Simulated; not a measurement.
SnS (Cmcm, No. 63, 4 atoms in the cell; start COD 9008295; cell measured at 905 K) was calculated with r²SCAN+rVV10 (plane waves, PAW).

Run with plane-wave cutoff 560 eV, 10×10×8 k mesh (along the axes of the cell as run), Fermi–Dirac smearing 0.01 eV, scalar-relativistic PAW data made under PBE.

Cell (relaxed at this level):

Space group Cmcm (No. 63); a = 4.0630 Å, b = 11.5647 Å, c = 4.0641 Å, α = 90.00°, β = 90.00°, γ = 90.00°

```csv
atom,site,symmetry,x,y,z
Sn,4c,m2m,0.0000,0.1251,0.2500
S,4c,m2m,0.0000,0.3477,0.2500
```
(The calculation used a cell of 4 atoms; values per cell refer to that cell.)

**Question.** Predict the band gap, smallest direct gap on the k points sampled and direct gap at Γ.

**Answer.** 
- band gap: 0.30 eV
- smallest direct gap on the k points sampled: 1.19 eV
- direct gap at Γ: 4.44 eV

Spin–orbit coupling is not included.

Static lattice: no zero-point or thermal effects.
